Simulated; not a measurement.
Take MgS in the rock salt structure (space group Fm-3m, No. 225; a = 5.2031 Å) as the base.

The other end (x = 1) is MgSe in the rock salt structure (space group Fm-3m, No. 225): 20.48 Å³/atom, gap 2.48 eV.

All numbers come from r2SCAN (PAW, spin-orbit coupling left out).

For the base:

```
Property            Value
---------------  --------
Volume per atom  17.61 Å³
Band gap          3.46 eV
```

Perturbation: a fraction x = 0.667 of the S sites is given to Se, ordered in a cell of 6 atoms (starting symmetry Immm) and fully relaxed.

Tabulated Pauling electronegativity and covalent radius: S 2.58, 1.05 Å; Se 2.55, 1.20 Å.

Starting cell:

```
CELL_PARAMETERS angstrom
      0.00000    -2.69267    -2.69267
     -5.38535     0.00000     0.00000
      2.69267     5.38535    -2.69267
ATOMIC_POSITIONS crystal
  S  0.00000 0.00000 0.00000
  Se 0.33333 0.33333 0.66667
  Se 0.66667 0.66667 0.33333
  Mg 0.00000 0.50000 0.00000
  Mg 0.33333 0.83333 0.66667
  Mg 0.66667 0.16667 0.33333
```

Problem. What does the calculation give for the volume per atom, mixing energy and band gap after the change?

Solution. The volume per atom rises by 1.91 Å³ to 19.52 Å³; the mixing energy comes out as +11 meV/atom; the band gap drops by 0.78 eV to 2.68 eV.

Each cell is one ordered arrangement of few atoms, which overstates ordering effects compared with a random alloy. Whether these cells are dynamically stable was not tested.
